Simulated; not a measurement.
Take Fe in the bcc (W type) structure (space group Im-3m, No. 229; a = 2.787 Å; ferromagnetic) as the base.

Structures relaxed with PBEsol, scalar-relativistic without spin-orbit coupling.

Base:

Simulated powder pattern, Cu Kα1, λ = 1.54056 Å (kinematic, ideal powder, no thermal factors, no anomalous dispersion; the 10 strongest lines at most, above 2 %, up to 2θ = 90°):

```tsv
2θ (°)	I/Imax (%)	hkl
46.02	100	(110)
67.11	14	(200)
85.22	28	(211)
```

Now apply this change: a fraction x = 0.667 of the Fe sites is given to Cr, ordered in a cell of 3 atoms (starting symmetry P-3m1) and fully relaxed.

Starting cell:

```yaml
crystal:
  lattice:
    - [-1.40260, 1.40260, 1.40260]
    - [-2.80520, -2.80520, 0.00000]
    - [2.80520, 0.00000, 2.80520]
  atoms:
    - { symbol: Fe, position: [0.00000, 0.00000, 0.00000] }
    - { symbol: Cr, position: [0.66667, 0.33333, 0.66667] }
    - { symbol: Cr, position: [0.33333, 0.66667, 0.33333] }
```

Problem. How do the reflections move or split?

Solution. 
Simulated powder pattern, Cu Kα1, λ = 1.54056 Å (kinematic, ideal powder, no thermal factors, no anomalous dispersion; the 10 strongest lines at most, above 2 %, up to 2θ = 90°):

```
2θ (°)  d (Å)  I/Imax (%)    hkl
------  -----  ----------  -----
45.39   1.997         100  (110)
46.21   1.963          95  (101)
66.77   1.400          28  (021)
83.86   1.153          14  (300)
84.45   1.146          27  (211)
86.22   1.127          12  (012)
```

The indices refer to each structure's own conventional cell; one index is shown for lines that coincide. The space group is now P-3m1 (No. 164).

The Cr-substituted cell was started with all moments parallel and stayed ferromagnetic (about 1.7 μB on Fe, 0.16 μB on each Cr); antiparallel Cr moments were not tried. The real material's order can differ, and small cells can't hold many antiferromagnetic ones. These are small ordered cells, not random alloys; other orderings at the same x differ. Whether these cells are dynamically stable was not tested.
